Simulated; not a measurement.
```
CELL_PARAMETERS angstrom
     -6.16456     6.16429     6.16419
      6.16456    -6.16429     6.16419
      6.16456     6.16429    -6.16419
ATOMIC_POSITIONS crystal
  Sn 0.00000 0.25000 0.75000
  Pb 0.00000 0.50000 0.50000
  Sn 0.00000 0.75000 0.25000
  Sn 0.24929 0.00000 0.74929
  Pb 0.00000 0.00000 0.00000
  Pb 0.24947 0.24947 0.50000
  Sn 0.24929 0.50000 0.24929
  Pb 0.50000 0.75000 0.75000
  Pb 0.24947 0.74947 0.00000
  Pb 0.50000 0.00000 0.50000
  Pb 0.50000 0.25000 0.25000
  Sn 0.75071 0.50000 0.75071
  Pb 0.50000 0.50000 0.00000
  Pb 0.75053 0.75053 0.50000
  Sn 0.75071 0.00000 0.25071
  Pb 0.75053 0.25053 0.00000
  Se 0.50000 0.75000 0.25000
  Se 0.50000 0.00000 0.00000
  Se 0.50000 0.25000 0.75000
  Se 0.75312 0.50312 0.25000
  Se 0.50000 0.50000 0.50000
  Se 0.75308 0.75000 0.00308
  Se 0.75312 0.00312 0.75000
  Se 0.00000 0.25000 0.25000
  Se 0.75308 0.25000 0.50308
  Se 0.00000 0.50000 0.00000
  Se 0.00000 0.75000 0.75000
  Se 0.24688 0.99688 0.25000
  Se 0.00000 0.00000 0.50000
  Se 0.24692 0.25000 0.99692
  Se 0.24688 0.49688 0.75000
  Se 0.24692 0.75000 0.49692
```

The mixing enthalpy is taken against the end members in the rock salt type (which need not be the stable form of SnSe), relaxed in the same cell and mesh, with SnSe held in the symmetric form, which may not be a minimum.

These are PBE (plane waves to 420 eV, PAW) values and carry that method's errors. Scalar-relativistic, without spin–orbit coupling; with elements this heavy it can move edges by tenths of an eV. Its k-point mesh 3×3×3, Fermi–Dirac width 0.01 eV.

Q: Give the composition and order of this alloy cell, and its volume, bond lengths, mixing enthalpy and gap.

A: A 32-atom cell of (Pb,Sn)Se started in the rock salt structure, site fractions Pb 0.625, Sn 0.375, short-range order -0.24 among the nearest mixed sites (0 is random, a negative value favours unlike neighbours), space group Cmmm at the end, an ordered arrangement that its symmetry holds.
```
Item                                                                                                    Value
----------------------------------------------------------  -------------------------------------------------
volume per atom                                                                                      29.28 Å³
Pb–Se bonds                                                      3.087 Å on average, from 3.076 to 3.121 (60)
Se–Sn bonds                                                      3.074 Å on average, from 3.044 to 3.091 (36)
mixing enthalpy per site of the mixed sublattice                                                        9 meV
departure of the mean lattice parameter from Vegard's line  under 0.15 %, inside the noise of the relaxations
PBE gap over the mesh and listed points off it                                            closed or nearly so
```
